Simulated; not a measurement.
An ideal cubic perovskite cell is held by its symmetry; such compounds can tilt or shift off centre at room temperature.

The gap is the functional's own. No spin-orbit coupling. Mid-gap values are interpolated on the energy grid.

A. Li$_{3}$N (P6/mmm, 4 atoms a cell, 10.9 Å³ an atom), along the normal of (001)
B. LaAlO3 (Pm-3m, cubic perovskite, 5 atoms a cell, 10.8 Å³ an atom), along the normal of (110)
C. CsPbI$_{3}$ (Pm-3m, cubic perovskite, 5 atoms a cell, 49.4 Å³ an atom), along the normal of (110)

Problem. Rank these by mid-gap decay constant of the slowest evanescent state (lowest first), as r2SCAN gives it.

Solution. C (0.11 1/Å), A (0.23 1/Å), B (0.34 1/Å)
